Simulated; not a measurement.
The structure below was relaxed with r2SCAN, scalar-relativistic without spin-orbit coupling, at pressure 22.5 GPa.

```yaml
crystal:
  lattice:
    - [5.20722, 0.00000, 0.00000]
    - [0.00000, 5.20722, 0.00000]
    - [0.00000, 0.00000, 5.20722]
  atoms:
    - { symbol: Fe, position: [0.00000, 0.00000, 0.00000] }
    - { symbol: Fe, position: [0.50000, 0.50000, 0.00000] }
    - { symbol: Fe, position: [0.00000, 0.50000, 0.50000] }
    - { symbol: Fe, position: [0.50000, 0.00000, 0.50000] }
    - { symbol: S, position: [0.38349, 0.38349, 0.38349] }
    - { symbol: S, position: [0.88349, 0.11651, 0.61651] }
    - { symbol: S, position: [0.61651, 0.88349, 0.11651] }
    - { symbol: S, position: [0.11651, 0.61651, 0.88349] }
    - { symbol: S, position: [0.61651, 0.61651, 0.61651] }
    - { symbol: S, position: [0.11651, 0.88349, 0.38349] }
    - { symbol: S, position: [0.38349, 0.11651, 0.88349] }
    - { symbol: S, position: [0.88349, 0.38349, 0.11651] }
```

Task: Find the space group and the Wyckoff positions.

Result: Space group Pa-3 (No. 205); a = b = c = 5.2072 Å, α = β = γ = 90.00°

| atom | site | symmetry | x | y | z |
|---|---|---|---|---|---|
| Fe | 4a | .-3. | 0.0000 | 0.0000 | 0.0000 |
| S | 8c | .3. | 0.3835 | 0.3835 | 0.3835 |

Load acts through the strain it causes; cell and atoms are relaxed under it. Stability against distortions was not tested. Competing high-pressure phases were not computed. The final runs are not spin-polarised. The cell was made from FeS$_{2}$ (space group Pa-3, No. 205; non-magnetic) by this change: pressure 22.5 GPa.
